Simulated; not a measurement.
Input:

```yaml
crystal:
  lattice:
    - [7.41774, 0.00000, 0.00000]
    - [0.00000, 7.10648, 0.00000]
    - [0.00000, 0.00000, 3.70915]
  atoms:
    - { symbol: Zr, position: [0.17186, 0.67513, 0.50000] }
    - { symbol: Zr, position: [0.82814, 0.32487, 0.50000] }
    - { symbol: Zr, position: [0.32814, 0.17513, 0.50000] }
    - { symbol: Zr, position: [0.67186, 0.82487, 0.50000] }
    - { symbol: Zr, position: [0.00000, 0.00000, 0.00000] }
    - { symbol: Zr, position: [0.50000, 0.50000, 0.00000] }
    - { symbol: Si, position: [0.62203, 0.12248, 0.00000] }
    - { symbol: Si, position: [0.37797, 0.87752, 0.00000] }
    - { symbol: Si, position: [0.87797, 0.62248, 0.00000] }
    - { symbol: Si, position: [0.12203, 0.37752, 0.00000] }
```

No spin polarisation.

Level of theory: r2SCAN (plane waves to 500 eV, PAW, scalar-relativistic without spin-orbit coupling), earlier PAW set. Γ-centred 7×7×13 mesh, Fermi–Dirac width 0.05 eV.

Question: Predict the space group, pressure and band gap.

Answer: The space group comes out as Pbam (No. 55), the pressure (mean of the normal stresses, compression positive) is -5.5 GPa and the band gap comes out as zero.

The cells carry an imposed strain or load. Stability against distortions was not tested. All final runs are without spin polarisation. The cell was made from Zr$_{3}$Si$_{2}$ (space group P4/mbm, No. 127; a cell from a computed database, its experimental status unchecked) by this change: uniaxial strain ε_xx = +4.38 %.

The program is a code for electronic structure.
